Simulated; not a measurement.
## Unnamed-code run on SrCo₂P₂ (I4mm, 5 atoms in the cell): self-consistent single point

Computed with PBEsol, default PAW files made with PBE (plane waves; the unnamed code).

Input:

Unnamed-code input:
```yaml
crystal:
  lattice:
    - [-1.891578, 1.891578, 5.714914]
    - [1.891578, -1.891578, 5.714914]
    - [1.891578, 1.891578, -5.714914]
  atoms:
    - { symbol: Sr, position_ang: [0.000000, -0.000000, 0.050005] }
    - { symbol: Co, position_ang: [0.000000, 1.891578, 2.857457], spin: 3.0 }
    - { symbol: Co, position_ang: [1.891578, 0.000000, 2.857457], spin: 3.0 }
    - { symbol: P, position_ang: [0.000000, -0.000000, 7.475565] }
    - { symbol: P, position_ang: [0.000000, -0.000000, 3.954263] }
basis:
  ecutwfc: 420.0
kpoints:
  mp_grid:
    grid: [8, 8, 8]
hamiltonian:
  xc: pbesol
  pseudopotentials:
    kind: paw
magnetization:
  spin_polarized: true
scf:
  occupations:
    method: fermi_dirac
    width: 0.1
output:
  forces: true
  eigenvalues: true
  stress: true
```

Output (repeated stretches shortened):

```
WARN dft: RAYON_NUM_THREADS=1 ignored (pool sized by the plan → 1); use --threads N
basis.fft_grid_basis auto: the FFT boxes are laid along the combinations [[1, 0, 1], [0, 1, 1], [0, 0, 1]] of the cell's own vectors, 3.783, 3.783 and 6.310 Å …
Pseudopotentials: kind: paw
Pseudopotential: Sr, paw, valence charge 10
Pseudopotential: Co, paw, valence charge 17
Pseudopotential: P, paw, valence charge 5
Crystal: 5 atoms, lattice volume = 81.793 Å³
Basis set: ecut = 420 eV, 1599 PW (Γ), FFT grids on a1+a3, a2+a3, a3, exchange–correlation on 54×54×90 points (8 copies of the dense FFT grid, shifted against one another)
Bands: 36, of which v1, the nominal top of the filled ones, is band 27 counted from 1 (26 counted from 0)
Symmetry: 8 space group operations
Space group: I4mm (ITA 107), of the structure as read, at distance tolerance 4.3e-5 Å
Magnetic group: BNS 107.227 (UNI 887), of the structure as read, at distance tolerance 4.3e-5 Å
k-points: 59 of 512 (time reversal used)
PAW frozen core: Sr, regenerated for the run's functional, and the local potential with it
PAW frozen core: Co, regenerated for the run's functional, and the local potential with it
PAW frozen core: P, regenerated for the run's functional, and the local potential with it
Initial density: superposition of atomic densities (chi_scale 0.1, normalization cell, long waves kept (reshape's long-wave potential 0.02 eV rms))
Starting moments: Σ|m| = 6 μB on 2 of 5 sites
Initial wavefunctions: pseudopotential atomic-orbital guess
Eigensolver: davidson
Functional: x = pbesol(κ = 0.804, μ = 0.12345679012345678), c = pbesol(β = 0.046)
SCF iter   1: F=—  HF=-15168.871540 eV  |F-HF|=—  |Δ(HF+E_count)|=         —  Δρ=2.74e-1 (↑2.74e-1 ↓6.72e-2)  dr2=3.17e1  dr2_m=2.08e1  M=0.879 μB ∫|m|=1.488 μB  β_m=0.30  ethr=3.10e-3  ⟨swp⟩=8.7  Hψ=22156  notcnv=0
Mixer restart at iter 1: flushing history
all-band conjugate gradients solve this SCF's bands
preconditioner: auto → Kerker (q_TF=auto, 2.546 Å⁻¹)
spin=Collinear: Kerker preconditioning applied to the charge; magnetization (m = ρ↑ − ρ↓) channel mixes plain (no charge-response kernel on spin).
SCF iter   2: F=—  HF=-15159.427280 eV  |F-HF|=—  |Δ(HF+E_count)|=    9.44e0  Δρ=1.07e-1 (↑9.75e-2 ↓1.07e-1)  dr2=8.63e-1  dr2_m=7.68e0  M=1.438 μB ∫|m|=1.744 μB  β_m=0.39  ethr=3.10e-3  ⟨swp⟩=3.6  Hψ=10848  notcnv=0  defer=102
SCF iter   3: F=—  HF=-15161.200704 eV  |F-HF|=—  |Δ(HF+E_count)|=    1.77e0  Δρ=6.85e-2 (↑6.83e-2 ↓6.85e-2)  dr2=2.01e-1  dr2_m=3.46e0  M=1.143 μB ∫|m|=1.386 μB  β_m=0.65  ethr=1.60e-3  ⟨swp⟩=2.7  Hψ=8653  notcnv=0  defer=153
SCF iter   4: F=—  HF=-15163.063801 eV  |F-HF|=—  |Δ(HF+E_count)|=    1.86e0  Δρ=2.96e-2 (↑2.19e-2 ↓2.96e-2)  dr2=2.29e0  dr2_m=1.30e-2  M=0.809 μB ∫|m|=0.885 μB  β_m=0.76  ethr=3.72e-4  ⟨swp⟩=3.1  Hψ=8802  notcnv=0  defer=153
SCF iter   5: F=—  HF=-15162.751314 eV  |F-HF|=—  |Δ(HF+E_count)|=   3.12e-1  Δρ=1.63e-2 (↑7.88e-3 ↓1.63e-2)  dr2=2.50e-1  dr2_m=1.69e-2  M=0.691 μB ∫|m|=0.734 μB  β_m=0.86  ethr=3.72e-4  ⟨swp⟩=3.2  Hψ=10018  notcnv=0  defer=187
SCF iter   6: F=—  HF=-15162.829846 eV  |F-HF|=—  |Δ(HF+E_count)|=   7.85e-2  Δρ=3.73e-3 (↑2.09e-3 ↓3.73e-3)  dr2=1.73e-2  dr2_m=7.24e-4  M=0.781 μB ∫|m|=0.833 μB  β_m=0.93  ethr=3.72e-4  ⟨swp⟩=2.0  Hψ=6846  notcnv=0  defer=184
SCF iter   7: F=—  HF=-15162.837252 eV  |F-HF|=—  |Δ(HF+E_count)|=   7.41e-3  Δρ=3.09e-4 (↑2.66e-4 ↓3.09e-4)  dr2=7.07e-4  dr2_m=2.09e-5  M=0.807 μB ∫|m|=0.864 μB  β_m=0.97  ethr=3.20e-5  ⟨swp⟩=2.0  Hψ=7916  notcnv=0  defer=183
SCF iter   8: F=—  HF=-15162.837296 eV  |F-HF|=—  |Δ(HF+E_count)|=   4.37e-5  Δρ=2.65e-4 (↑2.65e-4 ↓8.22e-5)  dr2=5.54e-5  dr2_m=1.43e-5  M=0.805 μB ∫|m|=0.862 μB  β_m=0.98  ethr=1.31e-6  ⟨swp⟩=2.0  Hψ=5604  notcnv=0  defer=183
SCF iter   9: F=—  HF=-15162.837294 eV  |F-HF|=—  |Δ(HF+E_count)|=   1.91e-6  Δρ=7.59e-5 (↑7.59e-5 ↓2.54e-5)  dr2=4.36e-6  dr2_m=1.12e-6  M=0.803 μB ∫|m|=0.860 μB  β_m=0.99  ethr=1.03e-7  ⟨swp⟩=2.2  Hψ=5808  notcnv=0  defer=183
SCF iter  10: F=—  HF=-15162.837294 eV  |F-HF|=—  |Δ(HF+E_count)|=   3.54e-7  Δρ=1.21e-5 (↑6.20e-6 ↓1.21e-5)  dr2=1.69e-7  dr2_m=1.71e-8  M=0.802 μB ∫|m|=0.859 μB  β_m=1.00  ethr=8.08e-9  ⟨swp⟩=2.2  Hψ=6407  notcnv=0  defer=183
SCF iter  11: F=-15162.837294 eV  HF=-15162.837294 eV  |F-HF|=4.18e-8  |Δ(HF+E_count)|=   6.66e-9  Δρ=3.81e-6 (↑3.81e-6 ↓3.75e-6)  dr2=5.72e-8  dr2_m=1.74e-11  M=0.802 μB ∫|m|=0.859 μB  ethr=1.85e-10  ⟨swp⟩=11.2  Hψ=22033  notcnv=0
SCF 1 converged in 11 iterations: F = -15162.837294 eV  dr2 = 5.72e-8
SCF converged after 11 iterations
Magnetization: 0.8022 μB (27.4011 up, 26.5989 down)
Absolute magnetization: 0.8595 μB (∫|ρ↑−ρ↓|, with the PAW one-centre terms)
Spin contamination: 0.0320 ħ² per cell (⟨S²⟩ above its minimum at these occupations)
Per-site moments (μB) at R_I (Å): [(0.008491372949197497, 1.3098056838742864), (0.3762472560148626, 0.9019565752125935), (0.3762472560148622, 0.9019565752125935), (0.005332284812153542, 0.901956575212594), (0.005796438014309276, 0.9019565752125935)]
Free energy (F): -15162.837294 eV
Harris-Foulkes:  -15162.837294 eV  (|F-HF|=4.18e-8)
Internal energy: -15162.720601 eV  (E = F + TS)
E sigma→0 (E₀):  -15162.778947 eV
Entropy (-TS):   -0.116692 eV (-23.338 meV/atom)
Fermi energy:    12.360999 eV
--- Per-component energies (eV) ---
  E_band       = -707.367733
  E_kinetic    = 1307.099398
  E_local      = -9881.643266  (includes V_loc(G=0)·N_el)
  E_nonlocal   = 1185.743146
  E_hartree    = 4209.342754
  E_xc         = -614.097707
  E_vxc        = -698.515531  (∫ρ·V_xc dr)
  E_paw        = -6721.887674  (= ΣΔE_a)
  E_vpaw       = -1038.765757  (= ΣTr[D̂ρ^β])
  E_aug_tail   = 0.000121  (compensation charges beyond the density's cutoff)
  E_ewald      = -4647.880751
  E_core_change = 0.603378  (= ΣΔE_core)
  E_smearing   = -0.116692  (= −TS)
  E_closure    = -0.000000  (closes the sum)
  Σ components = -15162.837294   (vs F -15162.837294, Δ=0.00e0)
--- Forces (eV/Å), atoms counted from 1 ---
  atom   1  Sr    -0.00000000     0.00000000    -0.20046013
  atom   2  Co     0.00000000     0.00000000     0.07134915
  atom   3  Co     0.00000000    -0.00000000     0.07134915
  atom   4  P     -0.00000000     0.00000000    -0.35093140
  atom   5  P      0.00000000    -0.00000000     0.40866643
  max |Σ_I F_I| component: 2.68e-5 eV/Å
--- Stress (GPa, compression-positive) ---
       -2.116153       0.000000      -0.000000
        0.000000      -2.116153       0.000000
       -0.000000       0.000000      -0.833636
  P = ⅓ Tr σ = -1.6886 GPa (-16.886 kbar)
  The stress holds the Pulay correction. Without it, at fixed plane waves, as pw.x and ABINIT print it: P = -1.7531 GPa
--- Band table (eV; the first three rows and the last of 118) ---
  k-point 0 ↑: bands = ["-82.7107", "-82.6959", "-46.3051", "-46.3051", "-46.2255", "-46.2255", "-45.9399", "-45.9228", "-22.8350", "-4.9759", "-4.8006", "-4.8006", "-0.5869", "1.8388", "6.4412", "7.7469", "8.0698", "8.0698", "8.5940", "8.7432", [...]
  k-point 1 ↑: bands = ["-82.7096", "-82.6969", "-46.3066", "-46.2925", "-46.2386", "-46.2244", "-45.9386", "-45.9240", "-22.8273", "-4.9505", "-4.8772", "-4.8516", "-0.3018", "1.8021", "6.7133", "7.6995", "7.8900", "8.1369", "8.1749", "8.7750", [...]
  k-point 2 ↑: bands = ["-82.7070", "-82.6996", "-46.3103", "-46.2698", "-46.2621", "-46.2215", "-45.9355", "-45.9269", "-22.8090", "-5.0211", "-4.9726", "-4.8934", "0.4079", "1.7578", "6.6264", "7.0405", "7.7776", "8.3136", "8.3437", "8.7275", [...]
  k-point 58 ↓: bands = ["-82.2573", "-82.2423", "-45.8172", "-45.8172", "-45.7364", "-45.7364", "-45.5921", "-45.5746", "-22.8301", "-5.0287", "-4.7926", "-4.7926", "-0.1192", "1.3002", "6.7287", "8.0719", "8.1340", "8.1340", "8.8787", "8.8787", [...]
```

The run converged in 11 iterations.

The starting cell comes from a database of computed structures (which also holds hypothetical and non-ambient phases and stackings), without a prior relaxation at this level. Its lattice was rescaled by up to half a per cent. One atom was moved a little off its site on purpose. The moments shrank to a small part of their start, a low-spin state that need not be the lowest. The unnamed code's pressure includes its estimate of the finite-basis (Pulay) stress.

Cost on one core of a shared machine: roughly 50 s.
